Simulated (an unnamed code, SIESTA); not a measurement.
ZnSnP₂ (I-42d, 8 atoms in the cell) computed with different codes at matched settings

Self-consistent single point.

```
ZnSnP2
1.0
   -2.85255     2.85255     5.71992
    2.85255    -2.85255     5.71992
    2.85255     2.85255    -5.71992
Zn Sn P
2 2 4
Cartesian
  0.00000   2.85255   2.85996
  0.00000   0.00000   0.00000
  2.85255   0.00000   2.85996
  0.00000   0.00000   5.71992
  1.30430   1.42628   1.42998
 -1.42628   1.54825   4.28994
  1.54825   1.42628   7.14990
  4.27883   1.30430  -1.42998
```

Shared settings, as the unnamed code writes them: kpoints.mp_grid.grid = 4 4 4; magnetization.spin_orbit = true; scf.occupations.method = fixed. Potentials and cutoffs stand in the table.

| code | model | pressure (GPa) | largest force (eV/Å) | gap on the mesh (eV) | cutoff |
|---|---|---|---|---|---|
| SIESTA | GGA PBE with spin-orbit coupling, numerical atomic orbitals DZP, PseudoDojo PBE fully relativistic norm-conserving potentials (rewritten from UPF to PSML) | – | 0.136 | 0.792 | grid 300 Ry |
| unnamed code | PBE with spin-orbit coupling, default PAW files | -0.16 | 0.033 | 0.660 | default |

Size of the force on each atom (eV/Å): Sizes of forces hide their directions.

```json
[
 {"code": "SIESTA", "Zn1": "0.003", "Zn2": "0.003", "Sn3": "0.002", "Sn4": "0.002", "P5": "0.133", "P6": "0.136", "P7": "0.136", "P8": "0.133"},
 {"code": "unnamed code", "Zn1": "0.000", "Zn2": "0.000", "Sn3": "0.000", "Sn4": "0.000", "P5": "0.033", "P6": "0.033", "P7": "0.033", "P8": "0.033"}
]
```

A dash marks a value that a program does not give, or that is left out as unsure.

Gaps are read on the mesh. The unnamed code's pressure is given without its correction for Pulay stress; with it, the pressure is -0.11 GPa.

The spread over the programs that give each value: largest force within 0.103 eV/Å; gap on the mesh within 0.132 eV.

SIESTA uses small atom-centred bases, whose incompleteness enters pressures, forces and empty levels differently from a plane-wave cutoff.

The starting cell comes from a database of computed structures (which also holds hypothetical and non-ambient phases and stackings), without a prior relaxation at this level. Its lattice was rescaled by a random factor within 2.5 % of one.

Keys are those of the unnamed code.
